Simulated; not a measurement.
Consider SrO in the rock salt structure (space group Fm-3m, No. 225; a = 5.1224 Å). Axes: x, y, z lie along the cube axes.

The values are results of PBEsol (plane waves to 420 eV, PAW, without spin-orbit coupling), not measurements.

The change: uniaxial strain ε_zz = −1.00 %, all other strain components held at zero; the atoms relax in the strained cell.

Predict the stress tensor and what it implies for the stiffness.

Stress of the strained cell less that of the base (GPa, compression positive):
```
   0.50    0.00    0.00
   0.00    0.50    0.00
   0.00    0.00    1.96
```

Then −Δσ_ii/ε with ε = -0.0100 gives relaxed-ion elastic constants: C33 ≈ 196 GPa, C13 ≈ 50 GPa and C23 ≈ 50 GPa.

No phonon test of stability was made.

The program is a code for electronic structure.
